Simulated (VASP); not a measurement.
# KF: band gap against strain

KF (rock salt, Fm-3m, 18.732 Å³/atom and stress up to 0.06 GPa in the relaxed cell, cube axes along x, y and z) under a strain ε along a cube axis (axis z), the other axes held. PBEsol in VASP (plane waves, PAW), 600 eV, 10×10×10 Γ-centred mesh, Gaussian smearing 0.05 eV; ions are relaxed, or left where forces stay under 0.02 eV/Å, within the symmetry of each cell. Gaps are the smallest on the run's k-mesh, which can miss an edge that lies off it, without spin-orbit coupling; in all rows the valence edge lies at Γ and the conduction edge at Γ.

Here s stands for strain and Eg for gap.

```
strain (%)  gap (eV)
----------  --------
-3.00              ?
-1.50          6.180
-1.00          6.161
-0.50          6.142
0.00           6.122
```

Taking a straight line for Eg over the 4 complete rows: Means: s -0.75000, Eg 6.1513. About the means, the sum of products is -0.048250 and the sum of squares of s is 1.2500; the slope is their ratio. Least squares gives Eg = 6.1223 - 0.03860·s. Residuals (row less fit): -0.0002, 0.0001, 0.0004, -0.0003; standard error 0.0004 (degrees of freedom: 2). Over these rows the gap moves by -3.86 ± 0.03 eV per unit strain.

Q: What does the fit predict for Eg at s = -3.00, and how far is the calculated value from it?

A: Eg = 6.1223 - 0.03860 × (-3.0) = 6.2381 eV. The calculation gives 6.233 eV, 0.0051 eV below the prediction (4.6 % of the range of Eg in the table). The row lies outside the fitted rows, so this is an extrapolation. The scatter of the fitted rows lies at the last printed digit.

A polynomial of degree 2 through the 6 other runs of the series gives 6.233 there, so most of the miss is curvature that the fit leaves out. Rows are the converged runs of the series near zero and its far end, less any whose ions stayed unrelaxed beside relaxed ones; series whose fitted rows scatter by over a few per cent of the range, as at a crossing or softening among them, aren't shown in this form. Most that stay on the fit to the last digits aren't either.
